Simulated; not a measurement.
TlBiS2 under a change: biaxial strain −3.00 %, plane normal [001], relaxed out of plane

The reference is TlBiS2 (space group R-3m, No. 166; a = 4.1572 Å, c = 22.3342 Å (hexagonal axes)). Axes: x lies along a and z along c of the hexagonal cell.

It is then changed as follows: compressive biaxial strain of 3.00 % in the plane normal to [001], as in epitaxy on a mismatched substrate; the out-of-plane cell vector and the atoms relax.

Level of theory: PBE, no spin-orbit coupling. Settings: 9×9×9 k-points, 0.05 eV Fermi–Dirac smearing.

The volume per atom drops by 0.893 Å³ (27.86 Å³ → 26.96 Å³) and the space group stays R-3m (No. 166). The energy grows by 12 meV/atom and the pressure (mean of the normal stresses, compression positive) goes from zero to 1.57 GPa. The band gap drops by 0.22 eV (0.50 eV → 0.28 eV) and the gap character changes from direct at Γ to indirect, Γ → F. The width of the top valence band grows by 0.14 eV (1.72 eV → 1.86 eV) and the hole mass becomes 0.22 mₑ out of plane, 0.25 mₑ in plane (at Γ) (base: 0.25 mₑ along c, 0.23 mₑ across (at Γ)). The valence-band top at Γ (three highest levels, from the VBM) changes from 0.00, -1.44, -1.44 eV to 0.00, -1.49, -1.49 eV and the out-of-plane strain is +2.87 %. The ratio −ε⊥/ε∥ comes out as 0.96 and the mean in-plane stress (compression positive) amounts to +2.4 GPa.

Final structure (turned so that z lies along the plane normal):

```
CELL_PARAMETERS angstrom
      4.03247     0.00000     0.00000
      2.01623     3.49222     0.00000
      2.01623    -1.16407     7.65860
ATOMIC_POSITIONS crystal
  Tl 0.00000 0.50000 0.50000
  Bi 0.00000 0.00000 0.00000
  S  0.47458 0.26271 0.78813
  S  0.52542 0.73729 0.21187
```

Cost of the whole job for the changed cell (relaxation, final SCF and bands): around 90 core-seconds (rough).

With Bi and Tl present, leaving out spin-orbit coupling can change the band edges. Effective masses come from finite differences of ±0.01 Å⁻¹. No phonon test of stability was made. The zero or small gap of TlBiS2 under biaxial strain −3.00 %, plane normal [001], relaxed out of plane can change with the level of theory.
